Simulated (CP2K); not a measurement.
Band structure of La (P-1, 2 atoms in the cell).

```
CELL_PARAMETERS angstrom
      3.76095     0.00000     0.00000
     -1.88048     3.25708     0.00000
      0.00000     0.00000     6.10626
ATOMIC_POSITIONS crystal
  La 0.32748 0.65553 0.26650
  La 0.67252 0.34447 0.73350
```

Method: PBE, GPW, TZVP-MOLOPT-SR-GTH basis, GTH-PBE potentials (GTH_POTENTIALS) run with CP2K.

Settings: CUTOFF = 500 Ry; REL_CUTOFF = 60 Ry; SMEAR/METHOD = MARZARI_VANDERBILT; SIGMA = 0.272 eV; KPOINTS/SCHEME = MONKHORST-PACK 6 6 3; GAMMA_CENTERED = T; XC_FUNCTIONAL = PBE; La/BASIS_SET = TZVP-MOLOPT-SR-GTH; La/POTENTIAL = GTH-PBE-q11; METHOD = GPW; EPS_DEFAULT = 1e-10; EXTRAPOLATION = USE_GUESS; NGRIDS = 5; SCF_GUESS = ATOMIC.

The starting cell was generated: these elements placed on a structure prototype, without a prior relaxation; it need not be a known phase or ordering of this composition. Its atoms were displaced at random from the sites of space group no. 194. Values carry the incompleteness of an atom-centred basis.

Levels in eV from the Fermi level, bands 8 to 13:
```csv
point,8,9,10,11,12,13
Γ,-16.07,-3.25,-1.84,1.23,1.28,1.33
M,-16.29,-1.70,-1.18,-1.08,1.19,1.30
K,-16.53,-1.30,-0.01,-0.01,0.19,0.90
A,-16.18,-1.97,-1.93,0.20,1.24,1.27
L,-16.37,-1.81,-1.65,-0.61,-0.18,2.24
H,-16.31,-0.61,-0.60,-0.40,-0.05,1.02
```

Bands cross the Fermi level along this path, so the cell is metallic at this level.

Higher empty bands are left out: an atom-centred basis made for the valence describes them poorly.
